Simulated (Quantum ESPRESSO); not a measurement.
# Quantum ESPRESSO run on Al (Fm-3m, 1 atom in the cell): self-consistent single point

Method: PBEsol, PseudoDojo standard norm-conserving (PBESOL) pseudopotentials (plane waves; Quantum ESPRESSO).

The input file:

```fortran
&CONTROL
   calculation = 'scf'
   prefix = 'Al'
   outdir = './tmp'
   pseudo_dir = './'
   tprnfor = .true.
   tstress = .true.
/
&SYSTEM
   ibrav = 0
   nat = 1
   ntyp = 1
   ecutwfc = 40
   occupations = 'smearing'
   smearing = 'gaussian'
   degauss = 0.0073499
/
&ELECTRONS
   conv_thr = 1.0d-9
   mixing_beta = 0.7
/
ATOMIC_SPECIES
Al    26.9815  Al.upf
CELL_PARAMETERS {angstrom}
   0.0000000000     2.0310750000     2.0310750000
   2.0310750000     0.0000000000     2.0310750000
   2.0310750000     2.0310750000     0.0000000000
ATOMIC_POSITIONS {crystal}
Al    0.0000000000    0.0000000000    0.0000000000
K_POINTS {automatic}
14 14 14  0 0 0
```

Log, with long lists cut:

```
     Message from routine setup:
     using ibrav=0 with symmetry is DISCOURAGED, use correct ibrav instead
     G-vector sticks info
     --------------------
     sticks:   dense  smooth     PW     G-vecs:    dense   smooth      PW
     Sum         313     313    109                 3839     3839     749

     bravais-lattice index     =            0
     lattice parameter (alat)  =       5.4280  a.u.
     unit-cell volume          =     113.0849 (a.u.)^3
     number of atoms/cell      =            1
     number of atomic types    =            1
     number of electrons       =         3.00
     number of Kohn-Sham states=            6
     kinetic-energy cutoff     =      40.0000  Ry
     charge density cutoff     =     160.0000  Ry
     scf convergence threshold =      1.0E-09
     mixing beta               =       0.7000
     number of iterations used =            8  plain     mixing
     Exchange-correlation= PBESOL
                           (   1   4  10   8   0   0   0)

     crystal axes: (cart. coord. in units of alat)
               a(1) = (   0.000000   0.707107   0.707107 )
               a(2) = (   0.707107   0.000000   0.707107 )
               a(3) = (   0.707107   0.707107   0.000000 )

     reciprocal axes: (cart. coord. in units 2 pi/alat)
               b(1) = ( -0.707107  0.707107  0.707107 )
               b(2) = (  0.707107 -0.707107  0.707107 )
               b(3) = (  0.707107  0.707107 -0.707107 )

     ./Al.upf
     Pseudo is Norm-conserving + core correction, Zval =  3.0
     Using radial grid of 1876 points,  6 beta functions with:

     atomic species   valence    mass     pseudopotential
     Al                3.00    26.98150     Al( 1.00)

     48 Sym. Ops., with inversion, found

   Cartesian axes

     site n.     atom                  positions (alat units)
         1        Al     tau(   1) = (   0.0000000   0.0000000   0.0000000  )

     number of k points=   104  Gaussian smearing, width (Ry)=  0.0073

     Number of k-points >= 100: set verbosity='high' to print them.

     Dense  grid:     3839 G-vectors     FFT dimensions: (  24,  24,  24)

     Initial potential from superposition of free atoms

     starting charge       2.9977, renormalised to       3.0000

     Self-consistent Calculation

     iteration #  1     ecut=    40.00 Ry     beta= 0.70
     Davidson diagonalization with overlap
     ethr =  1.00E-02,  avg # of iterations =  6.0

     Threshold (ethr) on eigenvalues was too large:
     Diagonalizing with lowered threshold

     Davidson diagonalization with overlap
     ethr =  1.93E-04,  avg # of iterations =  3.3

     total energy              =      -4.63932385 Ry
     estimated scf accuracy    <       0.00570984 Ry

     iteration #  2     ecut=    40.00 Ry     beta= 0.70
     Davidson diagonalization with overlap
     ethr =  1.90E-04,  avg # of iterations =  1.0

     total energy              =      -4.63929776 Ry
     estimated scf accuracy    <       0.00036122 Ry

     iteration #  3     ecut=    40.00 Ry     beta= 0.70
     Davidson diagonalization with overlap
     c_bands:  1 eigenvalues not converged
     ethr =  1.20E-05,  avg # of iterations =  3.4

     total energy              =      -4.63931858 Ry
     estimated scf accuracy    <       0.00000063 Ry

     iteration #  4     ecut=    40.00 Ry     beta= 0.70
     Davidson diagonalization with overlap
     c_bands:  1 eigenvalues not converged
     ethr =  2.08E-08,  avg # of iterations =  3.5

     total energy              =      -4.63931962 Ry
     estimated scf accuracy    <          5.7E-09 Ry

     iteration #  5     ecut=    40.00 Ry     beta= 0.70
     Davidson diagonalization with overlap
     ethr =  1.89E-10,  avg # of iterations =  2.5

     End of self-consistent calculation

     Number of k-points >= 100: set verbosity='high' to print the bands.

     the Fermi energy is     7.6820 ev

!    total energy              =      -4.63931962 Ry
     estimated scf accuracy    <          6.8E-11 Ry
     smearing contrib. (-TS)   =      -0.00019227 Ry
     internal energy E=F+TS    =      -4.63912735 Ry

     The total energy is F=E-TS. E is the sum of the following terms:
     one-electron contribution =       2.88591086 Ry
     hartree contribution      =       0.00705157 Ry
     xc contribution           =      -2.15665043 Ry
     ewald contribution        =      -5.37543935 Ry

     convergence has been achieved in   5 iterations

     Forces acting on atoms (cartesian axes, Ry/au):

     atom    1 type  1   force =     0.00000000    0.00000000    0.00000000

     Total force =     0.000000     Total SCF correction =     0.000000

          total   stress  (Ry/bohr**3)                   (kbar)     P=      -30.13
  -0.00020481  -0.00000000   0.00000000          -30.13       -0.00        0.00
  -0.00000000  -0.00020481   0.00000000           -0.00      -30.13        0.00
   0.00000000   0.00000000  -0.00020481            0.00        0.00      -30.13

   JOB DONE.
```

The run converged in 5 iterations.

The starting cell has typed, rounded lattice constants, without a prior relaxation at this level. Its lattice was rescaled by up to half a per cent. With a pressure of about -3 GPa the cell is away from its equilibrium volume at this level.
